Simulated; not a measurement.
Si on the 1x1 (111) surface of fcc Ni, ferromagnetic, one in a 2x2 cell, started at the site 'hollow Ni-Ni-Ni over Ni at depth 4.0 Å'

Calculation: PBE (plane waves to 420 eV, PAW).

Model: 17-atom slab, 6.0 Å thick at the start under the adsorbate (thin: gaps and levels are the slab's own), 7x7x1 mesh, Fermi-Dirac 0.1 eV, dipole correction, 8 atoms held, the rest relaxed; symmetry of the start imposed; spin-polarised, no spin-orbit, no U, no dispersion correction. At the end it is bonded to 3 Ni. In PBE it is, or lies within 0.03 eV of, the lowest of the starts that converged.

```
Item                                                                                                                       Value
--------------------------------------------------------------------------------------  ----------------------------------------
adsorption energy against bulk Si (per atom)                                                                            -0.55 eV
work function of the top face                                                                                            4.81 eV
change of the work function                                                                                             -0.26 eV
change of the step from the bottom to the top vacuum level, against the clean slab                                      -0.25 eV
energy released by relaxation                                                                                            0.32 eV
height of the binding atom over the mean of the host atoms within 0.3 Å of the top one                                   1.662 Å
magnetic moment of the cell                                                                                              8.79 μB
nearest host atoms of the binding atom                                                  Ni at 2.22 Å, Ni at 2.22 Å, Ni at 2.22 Å
largest move of a host atom                                                                                               0.07 Å
cost                                                                                              around 13 core-minutes (rough)
```

A negative adsorption energy means that the adsorbate is more stable on the surface than in its reference.
